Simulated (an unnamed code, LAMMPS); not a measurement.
Si well of 8 atomic layers along [001] in random Si0.8Ge0.2, interfaces sharp

Cell 16.58 × 16.58 × 43.98 Å, Si495Ge81, 576 atoms. Prepared with Tersoff's 1989 multicomponent potential (SiCGe.tersoff) run with LAMMPS: minimisation of the atomic positions in this fixed cell, which is under 2.7 GPa of tension with that potential. 

That structure was relaxed on with PBE, support functions at accuracy medium on the grid of 370 eV (unnamed code). Basis: localised support functions (accuracy medium) on a full density matrix. k-points: zone centre alone; occupations: Fermi-Dirac, 0.010 eV; spin polarisation not allowed. Spin-orbit coupling is left out.

What does DFT change in the atomic positions of the classical structure, with the cell held fixed?

The energy falls by 0.2 meV an atom over 2 steps; atoms move by 0.008 Å root mean square, 0.02 Å at most. Force components of up to about 0.03 eV/Å are left on some atoms, so this is a short, loose relaxation and not the full way to the PBE minimum.
```tsv
quantity	classical minimum	after DFT steps
4-fold atoms (%)	100.0	100.0
spread of bond angles (°)	0.8	0.9
```
